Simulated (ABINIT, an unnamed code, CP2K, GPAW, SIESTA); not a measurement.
# Code comparison for LiI (Fm-3m, 2 atoms in the cell)

Band-structure calculation.

```
LiI
1.0
    0.00000     2.92748     2.92748
    2.92748     0.00000     2.92748
    2.92748     2.92748     0.00000
Li I
1 1
Direct
  0.00000   0.00000   0.00000
  0.50000   0.50000   0.50000
```

Shared settings, as the unnamed code writes them: kpoints.mp_grid.grid = 8 8 8; scf.occupations.method = fixed. Potentials and cutoffs stand in the table.

| code | model | gap along the path (eV) | smallest direct gap (eV) | cutoff |
|---|---|---|---|---|
| unnamed code | PBE, default PAW files | 4.37 | 4.61 | default |
| ABINIT | PBE, norm-conserving pseudopotentials (PseudoDojo nc-sr-05 PBE standard) | 4.36 | 4.60 | 1007 eV |
| GPAW | PBE, GPAW PAW datasets PBE (gpaw-data 1.0.1) | 4.37 | 4.62 | 600 eV |
| SIESTA | GGA PBE, numerical atomic orbitals DZP, PseudoDojo PBE standard norm-conserving potentials (rewritten from UPF to PSML) | 4.64 | 4.92 | grid 400 Ry |
| CP2K | PBE, GPW, DZVP-MOLOPT-SR-GTH basis, GTH-PBE potentials (GTH_POTENTIALS) | 4.38 | 4.56 | grid 400 Ry |

On the unnamed code's run: spin-orbit coupling is off.

The spread over the programs that give each value: gap along the path within 0.28 eV; smallest direct gap within 0.36 eV.

SIESTA and CP2K use small atom-centred bases, whose incompleteness enters pressures, forces and empty levels differently from a plane-wave cutoff.

In the gap along the path, SIESTA stands apart from the plane-wave programs.

The starting cell comes from a database of computed structures (which also holds hypothetical and non-ambient phases and stackings), without a prior relaxation at this level. Its lattice was rescaled by a random factor within 2.5 % of one.

Left out of this page: Quantum ESPRESSO, Elk and FLEUR (not drawn, or without a comparable value).

Keys are those of the unnamed code.
